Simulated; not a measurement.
Start of a relaxation of a free zigzag chain of Ag atoms:

```yaml
crystal:
  lattice:
    - [12.50000, 0.00000, 0.00000]
    - [0.00000, 11.00000, 0.00000]
    - [0.00000, 0.00000, 4.50500]
  atoms:
    - { symbol: Ag, position: [0.44170, 0.50000, 0.00000] }
    - { symbol: Ag, position: [0.55830, 0.50000, 0.50000] }
```

Method: PBE (plane waves to 420 eV, PAW). Mesh 1×1×68. No spin polarisation, so a magnetic state wasn't tested. Periodic along z alone, with about 11 Å of vacuum beside it. A hypothetical model. Values not marked SOC lack spin–orbit coupling. Fermi–Dirac width 0.02 eV. Atoms and the period are free.

Question: What does it relax into, and how much energy is released?

Answer: The free energy falls by 0.591 eV a period.

```yaml
crystal:
  lattice:
    - [12.50000, 0.00000, 0.00000]
    - [0.00000, 11.00000, 0.00000]
    - [0.00000, 0.00000, 2.72623]
  atoms:
    - { symbol: Ag, position: [0.40355, 0.50000, 0.00000] }
    - { symbol: Ag, position: [0.59645, 0.50000, 0.50000] }
```
